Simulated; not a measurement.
zinc blende InAs, (111) cell, strained to InP (held in plane at the lattice of InP): strain -3.66 and -3.66 % in plane, +2.19 % along the normal after relaxing.

```
CELL_PARAMETERS angstrom
      4.21436     0.00000     0.00000
     -2.10718     3.64974     0.00000
      0.00000     0.00000    10.95026
ATOMIC_POSITIONS crystal
  In 0.00000 0.00000 0.00325
  As 0.00000 0.00000 0.24675
  In 0.33333 0.66667 0.33658
  As 0.33333 0.66667 0.58009
  In 0.66667 0.33333 0.66991
  As 0.66667 0.33333 0.91342
```

Methods: PBE (plane waves to 420 eV, PAW); PBE with spin-orbit coupling (plane waves to 420 eV, PAW); HSE06 (plane waves to 420 eV, PAW); HSE06 with spin-orbit coupling (plane waves to 420 eV, PAW). Geometries and values that name no level are of the first. Values not marked SOC have no spin–orbit coupling; PBE gaps are too small against experiment. Its k-point mesh 9×9×3, Fermi–Dirac width 0.01 eV. HSE06 ran on meshes of its own (6×6×2); its edges and gaps are taken over the mesh and over extra points off it, mostly where PBE has its edges.

All levels ran on one geometry.

```csv
level,mesh,gap (eV),valence edge over the mean potential (eV),conduction edge (eV)
PBE,9×9×3,under 0.05,–,–
HSE06,6×6×2,…,…,…
PBE+SOC,9×9×3,under 0.05,–,–
HSE06+SOC,6×6×2,…,–,–
```

Complete the blanks.


- HSE06, gap (eV): 0.22
- HSE06, valence edge over the mean potential (eV): 1.88
- HSE06, conduction edge (eV): 2.10
- HSE06+SOC, gap (eV): 0.09
